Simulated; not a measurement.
Fluorite LaH2 was calculated with LDA (PAW).

Excerpt of the program's output:

```
WARN output.stress: scf.convergence.dr2_threshold = 1e-7 eV (the SCF's general default) is looser than the 3e-10 eV advised for a printed stress (1e-10 eV for …
Relaxation: its limit of steps is 80 (relax.max_steps)
Crystal: 3 atoms, lattice volume = 42.054 Å³
Basis set: ecut = 520 eV, 1139 PW (Γ), exchange–correlation on 60×60×60 points (8 copies of the dense FFT grid, shifted against one another)
Bands: 11, of which v1, the nominal top of the filled ones, is band 7 counted from 1 (6 counted from 0)
Symmetry: 48 space group operations
Space group: Fm-3m (ITA 225), of the structure as read, at distance tolerance 3.5e-5 Å
k-points: 195 of 5832
Initial density: superposition of atomic densities (chi_scale 0.1, normalization cell, long waves kept (reshape's long-wave potential 0.00 eV rms))
Functional: x = slater, c = lda
SCF iter   1: F=—  HF=-6110.108134 eV  |F-HF|=—  |Δ(HF+E_count)|=         —  Δρ=5.72e-2  dr2=1.48e0
SCF iter   2: F=—  HF=-6109.700335 eV  |F-HF|=—  |Δ(HF+E_count)|=   4.08e-1  Δρ=2.91e-2  dr2=4.34e-1
  ...
SCF iter   6: F=—  HF=-6109.530045 eV  |F-HF|=—  |Δ(HF+E_count)|=   4.27e-7  Δρ=1.65e-5  dr2=1.28e-7
SCF iter   7: F=-6109.530045 eV  HF=-6109.530045 eV  |F-HF|=1.32e-9  |Δ(HF+E_count)|=   4.88e-8  Δρ=2.01e-6  dr2=1.74e-9
SCF 1 converged in 7 iterations: F = -6109.530045 eV  dr2 = 1.74e-9
relax step   1: F+E_penalty+E_count = -6109.53004472 eV  Δ(F+E_penalty+E_count) = +0.000e0 eV  max|allowed force component| = 5.301e-19 eV/Å  Δτ_max = 0.0000 Å  (7 SCF iters, accepted)
SCF converged after 7 iterations
Free energy (F): -6109.530045 eV
Internal energy: -6109.522538 eV  (E = F + TS)
E sigma→0 (E₀):  -6109.526292 eV
Fermi energy:    9.602383 eV
--- Forces (eV/Å), atoms counted from 1 ---
  atom   1  La    -0.00000000    -0.00000000     0.00000000
  atom   2  H      0.00000000     0.00000000    -0.00000000
  atom   3  H      0.00000000    -0.00000000     0.00000000
--- Stress (GPa, compression-positive) ---
        1.459691       0.000000      -0.000000
       -0.000000       1.459691       0.000000
       -0.000000      -0.000000       1.459691
  P = ⅓ Tr σ = 1.4597 GPa (14.597 kbar)
```

**Question.** Write an input file that produces this run.

**Answer.** One answer among several that fit: 
Input:
```yaml
crystal:
  lattice:
    - [0.0, 2.760108003, 2.760108003]
    - [2.760108003, 0.0, 2.760108003]
    - [2.760108003, 2.760108003, 0.0]
  atoms:
    - { symbol: La, position: [0.0, 0.0, 0.0] }
    - { symbol: H, position: [0.75, 0.75, 0.75] }
    - { symbol: H, position: [0.25, 0.25, 0.25] }
basis:
  ecutwfc: 520
  ecutrho_ratio: 4
  xc_grid: 2
kpoints:
  mp_grid: { grid: [18, 18, 18] }
hamiltonian:
  xc: lda
  dispersion: none
  pseudopotentials: { paw: { folder: ./paw }, kind: paw }
scf:
  occupations: { method: fermi_dirac, width: 0.05 }
output:
  forces: true
  stress: true
  eigenvalues: true
relax:
  f_tol: 0.004
  escape_saddle: false
  max_steps: 80
```

The cell is one volume of an energy–volume scan, off the minimum.

The PAW data were made under PBE.

Note: the relaxation could not lower the start's symmetry, so the cell can be a saddle point above a distorted one. Note: the volume lies 7 % below that of the published cell.

The result took roughly 19 core-seconds.

The program is a quantum-chemistry and plane-wave code.
